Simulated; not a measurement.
A stack in vacuum: 3 layers of PtSe2, started at antiparallel, no shift (PtSe2 octahedral (1T); facing Se atop Se, which symmetry holds and which is mostly a maximum against sliding).

Methods: PBE+D3(BJ) (plane waves to 420 eV, PAW); PBE+D3(BJ) with spin-orbit coupling (plane waves to 420 eV, PAW). Geometries and values that name no level are of the first. Values not marked SOC have no spin–orbit coupling; PBE gaps are too small against experiment. Its k-point mesh 9×9×1, Fermi–Dirac width 0.01 eV. A dipole correction is on.

### Question
Predict its spacing and gap.

### Answer
The gap between facing atomic planes is 3.59, 3.58 Å, the step of the vacuum level across the stack (top less bottom) is 0.00 eV and the PBE gap over the mesh and listed points off it is 0.72 eV, indirect (lowest direct gap 0.90 eV). The valence and conduction edges under the vacuum level of the lower face comes out as 5.24 and 4.51 eV and the PBE+SOC gap at the same geometry comes out as 0.70 eV.
